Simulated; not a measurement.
Start from MgS in the rock salt structure (space group Fm-3m, No. 225; a = 5.155 Å).

The change: a free-standing slab of 2 layers (4 atoms, 2 a layer) is cut normal to the stacking axis, with 15 Å of vacuum and the in-plane cell relaxed.

Levels (PAW): PBE-D3(BJ) (420 eV, no spin-orbit coupling); HSE06 (420 eV, scalar-relativistic without spin-orbit coupling).

The geometry is relaxed with PBE-D3(BJ).

| Property | Value |
|---|---|
| PBE-D3(BJ) lowest conduction level above the VBM at special points | M 3.42 eV; Γ 3.64 eV; X 4.98 eV |

With HSE06 at the same geometry, the lowest conduction level above the VBM at special points becomes M 4.46 eV; Γ 4.65 eV; X 5.98 eV (PBE-D3(BJ): M 3.42 eV; Γ 3.64 eV; X 4.98 eV).

Single points use the geometry relaxed with PBE-D3(BJ). HSE06 gaps are upper bounds (no full band path). The levels and masses belong to the bands next to the band gap. Stability against distortions was not tested. The base started in Pnma and relaxed to Fm-3m at this level. k-point labels follow each cell's own Brillouin zone.
